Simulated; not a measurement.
# V2O3 in the corundum structure (space group R-3c, No. 167; ferromagnetic)

Space group R-3c, hexagonal axes (No. 167); a = b = 4.775 Å, c = 14.234 Å, α = β = 90.00°, γ = 120.00°

| atom | site | symmetry | x | y | z |
|---|---|---|---|---|---|
| V | 12c | 3. | 0.0000 | 0.0000 | 0.1603 |
| O | 18e | .2 | 0.3257 | 0.3257 | 0.2500 |
(The calculation used a cell of 10 atoms; values per cell refer to that cell.)

The values are results of PBEsol, without spin-orbit coupling, earlier PAW set, not measurements. Γ-centred 12×12×12 mesh, Fermi–Dirac width 0.05 eV.

```json
{
  "volume_per_atom": "9.37 Å³",
  "density": "5.31 g/cm³",
  "band_gap": "zero",
  "magnetic_state": "ferromagnetic",
  "total_energy": "-1491.455 eV/atom (σ→0; compares only within this code and set-up)"
}
```

The magnetic state is the one reached from the starting moments; the real material's order can differ, and small cells can't hold many antiferromagnetic ones. No phonon test of stability was made. No Hubbard U is applied, and correlation can decide whether such a compound is a metal. The base started in P-1 and relaxed to R-3c at this level.
